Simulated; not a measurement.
Antifluorite Na₂S was calculated with r²SCAN (PAW).

Settings: plane-wave cutoff 600 eV, 10×10×10 k mesh, scalar-relativistic PAW data made under PBE.

The cell has the measured lattice: a = 6.526 Å, b = 6.526 Å, c = 6.526 Å, α = 90.00°, β = 90.00°, γ = 90.00°.

Q: Give the computed Voigt–Reuss–Hill shear modulus (Hill average), Young modulus, elastic constant C11, Voigt–Reuss–Hill bulk modulus, elastic constant C12 and elastic constant C44.

A: 
Voigt–Reuss–Hill shear modulus (Hill average): 19.5 GPa
Young modulus: 48.1 GPa
elastic constant C11: 56.9 GPa
Voigt–Reuss–Hill bulk modulus: 29.8 GPa
elastic constant C12: 16.3 GPa
elastic constant C44: 19.0 GPa

Note: the cell isn't this level's own, so it is under some stress, which shifts stiffness and frequencies.

Elastic constants are with the ions relaxed.

The computed numbers hold no vibrational or temperature effects.

The result took about 4 core-minutes (a rough figure).
